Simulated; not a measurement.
Band offsets of InP less GaP at a (110) junction, both in the zinc blende type on the lattice of InP, plain interfaces, from a 7/7 superlattice relaxed at PBE. Every level ran on that geometry; hybrids on coarser meshes.

Values marked by level come from PBE (plane waves to 420 eV, PAW); r2SCAN (plane waves to 500 eV, PAW); HSE06 (plane waves to 420 eV, PAW); HSE06 with spin-orbit coupling (plane waves to 420 eV, PAW). Geometries and values that name no level are of the first. Values not marked SOC have no spin–orbit coupling; PBE gaps are too small against experiment. Its k-point mesh 6×4×1, Fermi–Dirac width 0.01 eV. HSE06 ran on meshes of its own (5×4×6, 5×4×5, 4×3×1, 4×3×5 and others); its edges and gaps are taken over the mesh and over extra points off it, mostly where PBE has its edges.

| level | valence offset (eV) | conduction offset (eV) | alignment |
|---|---|---|---|
| r2SCAN | -0.28 | +0.23 | type I |
| HSE06 | ___ | ___ | – |
| HSE06+SOC | ___ | ___ | ___ |

Question: What belongs in the gaps?

Answer: 
- HSE06, valence offset (eV): -0.26
- HSE06, conduction offset (eV): +0.18
- HSE06+SOC, valence offset (eV): -0.22
- HSE06+SOC, conduction offset (eV): +0.19
- HSE06+SOC, alignment: type I

Question: Why is there no PBE row?

Answer: PBE closes the gap, or all but closes it, in a layer or in the superlattice, so band counts don't tell its edges and its line-up can't be trusted.
